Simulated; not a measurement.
Band offsets of InP less GaP at a (001) junction, both in the zinc blende type on the lattice of InP, plain interfaces, from a 6/6 superlattice relaxed at PBE. Every level ran on that geometry; hybrids on coarser meshes.

Values marked by level come from PBE (plane waves to 420 eV, PAW); r2SCAN (plane waves to 500 eV, PAW); HSE06 (plane waves to 420 eV, PAW); HSE06 with spin-orbit coupling (plane waves to 420 eV, PAW). Geometries and values that name no level are of the first. Values not marked SOC have no spin–orbit coupling; PBE gaps are too small against experiment. Its k-point mesh 6×6×1, Fermi–Dirac width 0.01 eV. HSE06 ran on meshes of its own (bulk cells 5×5×4, with spin-orbit coupling 4×4×3; superlattice 4×4×1), so the step from HSE06 to HSE06+SOC holds a change of mesh as well as spin-orbit coupling; its edges and gaps are taken over the mesh and over extra points off it, mostly where PBE has its edges.

```
level                     valence offset (eV)  conduction offset (eV)  alignment
------------------------  -------------------  ----------------------  ---------
PBE                                     -0.30                   -0.21          –
r2SCAN                                  -0.33                   -0.10          –
HSE06 edges, PBE line-up                  ___                     ___          –
HSE06                                     ___                     ___          –
HSE06+SOC                                 ___                     ___          –
```

### Question
Some entries are withheld; supply them.

### Answer

- HSE06 edges, PBE line-up, valence offset (eV): -0.33
- HSE06 edges, PBE line-up, conduction offset (eV): -0.23
- HSE06, valence offset (eV): -0.32
- HSE06, conduction offset (eV): -0.22
- HSE06+SOC, valence offset (eV): -0.28
- HSE06+SOC, conduction offset (eV): -0.28

Against the last row, PBE's valence offset differs by -0.02 eV and its conduction offset by +0.07 eV (PBE less that row). The latter isn't a clean difference between the levels, since spin-orbit coupling hardly moves these conduction edges and the last row's bulk mesh is coarser.
